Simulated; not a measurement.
Consider a (110) superlattice of 3 layers of Ge and 9 of GaAs (both in the zinc blende type), in-plane lattice that of InP; the cell holds Ge6Ga9As9.

The numbers are results of PBE (plane waves to 420 eV, PAW), not measurements. No spin–orbit coupling; PBE gaps are too small against experiment. Its k-point mesh 7×5×2, Fermi–Dirac width 0.01 eV.

Q: Predict its period and gap.

A: The period comes out as 24.07 Å, the in-plane lattice vector comes out as 4.215 Å and the strain of bulk Ge held on this lattice, in plane and along the normal is +3.46 and +3.37 %, then -1.22 %. The strain of bulk GaAs held on this lattice, in plane and along the normal comes out as +3.74 and +3.66 %, then -1.51 % and the PBE gap of the superlattice over the mesh and listed points off it comes out as under 0.05 eV.
